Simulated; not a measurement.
Start of a relaxation of (MgS)8/(ZnSe)4 zinc blende (001) superlattice on MgS (MgS held in this type, which need not be the stable form):

```xyz
24
Lattice="4.0292 0.0000 0.0000 0.0000 4.0292 0.0000 0.0000 0.0000 34.3248" Properties=species:S:1:pos:R:3 pbc="T T T"
Mg     0.0000     0.0000     0.0000
S      2.0146     0.0000     1.4245
Mg     2.0146     2.0146     2.8491
S      0.0000     2.0146     4.2736
Mg     0.0000     0.0000     5.6981
S      2.0146     0.0000     7.1227
Mg     2.0146     2.0146     8.5472
S      0.0000     2.0146     9.9717
Mg     0.0000     0.0000    11.3963
S      2.0146     0.0000    12.8208
Mg     2.0146     2.0146    14.2453
S      0.0000     2.0146    15.6699
Mg     0.0000     0.0000    17.0944
S      2.0146     0.0000    18.5189
Mg     2.0146     2.0146    19.9435
S      0.0000     2.0146    21.3680
Zn     0.0000     0.0000    22.8010
Se     2.0146     0.0000    24.2426
Zn     2.0146     2.0146    25.6841
Se     0.0000     2.0146    27.1256
Zn     0.0000     0.0000    28.5672
Se     2.0146     0.0000    30.0087
Zn     2.0146     2.0146    31.4502
Se     0.0000     2.0146    32.8917
```

Level of theory: PBE (plane waves to 420 eV, PAW). Spin–orbit coupling is left out. Its k-point mesh 6×6×1, Fermi–Dirac width 0.01 eV.

Held fixed: cell quantities a, b, angles; free forces relaxed under 0.02 eV/Å.

### Question
What does it relax into, and how much energy is released?

### Answer
The energy falls by 0.103 eV, and the end has space group Pmm2, which the start had and the run cannot lower.

```xyz
24
Lattice="4.0292 0.0000 0.0000 0.0000 4.0292 0.0000 0.0000 0.0000 34.3354" Properties=species:S:1:pos:R:3 pbc="T T T"
Mg     0.0000     0.0000     0.0516
S      2.0146     0.0000     1.4807
Mg     2.0146     2.0146     2.9081
S      0.0000     2.0146     4.3305
Mg     0.0000     0.0000     5.7558
S      2.0146     0.0000     7.1785
Mg     2.0146     2.0146     8.6039
S      0.0000     2.0146    10.0266
Mg     0.0000     0.0000    11.4521
S      2.0146     0.0000    12.8748
Mg     2.0146     2.0146    14.3003
S      0.0000     2.0146    15.7231
Mg     0.0000     0.0000    17.1486
S      2.0146     0.0000    18.5713
Mg     2.0146     2.0146    19.9953
S      0.0000     2.0146    21.4141
Zn     0.0000     0.0000    22.7080
Se     2.0146     0.0000    24.1490
Zn     2.0146     2.0146    25.5888
Se     0.0000     2.0146    27.0304
Zn     0.0000     0.0000    28.4738
Se     2.0146     0.0000    29.9145
Zn     2.0146     2.0146    31.3585
Se     0.0000     2.0146    32.7989
```
